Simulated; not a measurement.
Output of an unnamed-code run (abridged):

```
WARN dft: RAYON_NUM_THREADS=1 ignored (pool sized by the plan → 1); use --threads N
Pseudopotentials: kind: paw
Pseudopotential: Ag, paw, valence charge 19
Pseudopotential: I, paw, valence charge 17
Crystal: 2 atoms, lattice volume = 70.668 Å³
Basis set: ecut = 420 eV, 1411 PW (Γ), exchange–correlation on 64×64×64 points (8 copies of the dense FFT grid, shifted against one another)
Bands: 22, of which v1, the nominal top of the filled ones, is band 18 counted from 1 (17 counted from 0)
Symmetry: 24 space group operations
Space group: F-43m (ITA 216), of the structure as read, at distance tolerance 4.1e-5 Å
k-points: 35 of 729 (time reversal used)
Initial density: superposition of atomic densities (chi_scale 0.1, normalization cell, long waves kept (reshape's long-wave potential 0.00 eV rms))
Initial wavefunctions: pseudopotential atomic-orbital guess
Eigensolver: davidson
Functional: x = pbe(κ = 0.804, μ = 0.2195149727645171), c = pbe(β = 0.06672455060314922)
SCF iter   1: F=—  HF=-15104.972819 eV  |F-HF|=—  |Δ(HF+E_count)|=         —  Δρ=4.68e-2  dr2=2.47e0  ethr=3.10e-3  ⟨swp⟩=4.8  Hψ=2967  notcnv=0  defer=63
all-band conjugate gradients solve this SCF's bands
preconditioner: auto → none
SCF iter   2: F=—  HF=-15104.345357 eV  |F-HF|=—  |Δ(HF+E_count)|=   6.27e-1  Δρ=3.11e-2  dr2=7.05e-1  ethr=3.10e-3  ⟨swp⟩=3.0  Hψ=1954  notcnv=0  defer=55
SCF iter   3: F=—  HF=-15104.159991 eV  |F-HF|=—  |Δ(HF+E_count)|=   1.85e-1  Δρ=4.34e-3  dr2=1.07e-2  ethr=1.96e-3  ⟨swp⟩=2.9  Hψ=1440  notcnv=0  defer=62
SCF iter   4: F=—  HF=-15104.166517 eV  |F-HF|=—  |Δ(HF+E_count)|=   6.53e-3  Δρ=2.14e-3  dr2=2.08e-3  ethr=2.98e-5  ⟨swp⟩=2.9  Hψ=1220  notcnv=0  defer=68
SCF iter   5: F=—  HF=-15104.168763 eV  |F-HF|=—  |Δ(HF+E_count)|=   2.25e-3  Δρ=2.75e-4  dr2=5.21e-5  ethr=5.78e-6  ⟨swp⟩=2.0  Hψ=1438  notcnv=0  defer=68
SCF iter   6: F=—  HF=-15104.168765 eV  |F-HF|=—  |Δ(HF+E_count)|=   1.39e-6  Δρ=5.49e-5  dr2=3.02e-6  ethr=1.45e-7  ⟨swp⟩=2.0  Hψ=1053  notcnv=0  defer=67
SCF iter   7: F=-15104.168764 eV  HF=-15104.168764 eV  |F-HF|=2.78e-8  |Δ(HF+E_count)|=   7.59e-7  Δρ=8.25e-6  dr2=5.22e-8  ethr=2.78e-10  ⟨swp⟩=9.1  Hψ=4976  notcnv=0
SCF 1 converged in 7 iterations: F = -15104.168764 eV  dr2 = 5.22e-8
SCF converged after 7 iterations
Free energy (F): -15104.168764 eV
Harris-Foulkes:  -15104.168764 eV  (|F-HF|=2.78e-8)
Internal energy: -15104.168764 eV  (E = F + TS)
E sigma→0 (E₀):  -15104.168764 eV
Fermi energy:    6.372630 eV
--- Per-component energies (eV) ---
  E_band       = -790.890616
  E_kinetic    = 627.614740
  E_local      = -5646.505683  (includes V_loc(G=0)·N_el)
  E_nonlocal   = 148.314975
  E_hartree    = 2610.801546
  E_xc         = -265.673610
  E_vxc        = -310.556096  (∫ρ·V_xc dr)
  E_paw        = -8740.996989  (= ΣΔE_a)
  E_vpaw       = -831.343688  (= ΣTr[D̂ρ^β])
  E_aug_tail   = -0.002092  (compensation charges beyond the density's cutoff)
  E_ewald      = -3837.721651
  E_smearing   = -0.000000  (= −TS)
  E_closure    = 0.000000  (closes the sum)
  Σ components = -15104.168764   (vs F -15104.168764, Δ=0.00e0)
--- Forces (eV/Å), atoms counted from 1 ---
  atom   1  Ag    -0.00000000     0.00000000     0.00000000
  atom   2  I      0.00000000    -0.00000000     0.00000000
  max |Σ_I F_I| component: 9.71e-17 eV/Å
--- Stress (GPa, compression-positive) ---
        0.839632      -0.000000      -0.000000
        0.000000       0.839632       0.000000
        0.000000       0.000000       0.839632
  P = ⅓ Tr σ = 0.8396 GPa (8.396 kbar)
  The stress holds the Pulay correction. Without it, at fixed plane waves, as pw.x and ABINIT print it: P = 0.8058 GPa
--- Band table (eV; the first three rows and the last of 35) ---
  k-point 0: bands = ["-84.0621", "-47.5731", "-47.5731", "-47.5731", "-38.3390", "-38.3390", "-38.3390", "-38.3362", "-38.3362", "-6.2665", "2.3388", "2.3388", "2.3388", "3.4374", "3.4374", "6.3726", "6.3726", "6.3726", "7.7118", "12.1938", [...]
  k-point 1: bands = ["-84.0621", "-47.5731", "-47.5731", "-47.5731", "-38.3390", "-38.3390", "-38.3390", "-38.3362", "-38.3362", "-6.2368", "2.3225", "2.3594", "2.3594", "3.4347", "3.4347", "5.8250", "6.2900", "6.2900", "8.2199", "11.9979", [...]
  k-point 2: bands = ["-84.0621", "-47.5731", "-47.5731", "-47.5731", "-38.3390", "-38.3390", "-38.3390", "-38.3362", "-38.3362", "-6.1600", "2.3012", "2.4107", "2.4107", "3.4335", "3.4335", "4.9516", "6.0871", "6.0871", "8.8632", "11.9940", [...]
  k-point 34: bands = ["-84.0621", "-47.5731", "-47.5731", "-47.5731", "-38.3392", "-38.3390", "-38.3389", "-38.3362", "-38.3361", "-5.9186", "2.3911", "2.6061", "2.8127", "3.3881", "3.5781", "3.7691", "4.4251", "4.9040", "10.9604", "11.5694", [...]
```

The structure:

```xyz
2
Lattice="0.0000 3.2814 3.2814 3.2814 0.0000 3.2814 3.2814 3.2814 0.0000" Properties=species:S:1:pos:R:3 pbc="T T T"
Ag     0.0000     0.0000     0.0000
I      4.9222     4.9222     4.9222
```

Problem. Reconstruct the input of this run.

Solution. Other spellings and defaults could give the same log, and not every line can be read from it. The input that was run (DFT, PBE, plane waves, PAW files):

Unnamed-code input:
```yaml
crystal:
  lattice:
    - [0.000000, 3.281439, 3.281439]
    - [3.281439, 0.000000, 3.281439]
    - [3.281439, 3.281439, 0.000000]
  atoms:
    - { symbol: Ag, position: [0.000000, 0.000000, 0.000000] }
    - { symbol: I, position: [0.750000, 0.750000, 0.750000] }
basis:
  ecutwfc: 420.0
kpoints:
  mp_grid:
    grid: [9, 9, 9]
hamiltonian:
  xc: pbe
  pseudopotentials:
    paw: { folder: ./paw }
    kind: paw
scf:
  occupations:
    method: fixed
output:
  forces: true
  eigenvalues: true
  stress: true
```

The starting cell comes from a database of computed structures (which also holds hypothetical and non-ambient phases and stackings), without a prior relaxation at this level. Its lattice was rescaled by a random factor within 2.5 % of one. Spin-orbit coupling is off. The unnamed code's pressure includes its estimate of the finite-basis (Pulay) stress.

The unnamed code is an electronic-structure program.
